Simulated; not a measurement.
Input:

A slab with vacuum along the third vector:

```xyz
24
Lattice="2.7118 0.0000 0.0000 0.0000 4.4045 0.0000 0.0000 0.0000 29.0000" Properties=species:S:1:pos:R:3 pbc="T T T"
Be     1.3559     4.5431     8.5066
O      1.3559     1.6264     8.2765
Be     0.0000     2.1794     8.9043
O      0.0000     3.8551     8.9764
Be     0.0000     4.4075    10.6277
O      0.0000     1.6460    10.5980
Be     1.3559     2.1759    11.3531
O      1.3559     3.8512    11.3628
Be     1.3559     4.3929    12.9416
O      1.3559     1.6486    12.9381
Be     0.0000     2.1860    13.7140
O      0.0000     3.8514    13.7149
Be     0.0000     4.3882    15.2860
O      0.0000     1.6491    15.2851
Be     1.3559     2.1906    16.0584
O      1.3559     3.8508    16.0619
Be     1.3559     4.3781    17.6469
O      1.3559     1.6490    17.6372
Be     0.0000     2.2052    18.3723
O      0.0000     3.8483    18.4020
Be     0.0000     4.3816    20.0957
O      0.0000     1.6529    20.0236
Be     1.3559     2.3409    20.4934
O      1.3559     3.8286    20.7235
```

Set-up: 24 atoms, Be12O12, 12.5 Å thick at the start; mesh 9x6x1; 0.025 eV smearing; dipole correction on; single point; on the structure that PBE left under its start's symmetry; no spin, no spin-orbit, no U.

**Question.** What is the computed electron affinity (the ionisation potential less the bulk band gap) (unnamed code with r2SCAN, at the PBE geometry)?

**Answer.** -0.62 eV

**Question.** What surface energy (mean of both faces) does r2SCAN, at the PBE geometry give?

**Answer.** 1.53 J/m²

**Question.** What is the computed ionisation potential (bulk valence edge below the top vacuum level) (r2SCAN, at the PBE geometry)?

**Answer.** 7.67 eV
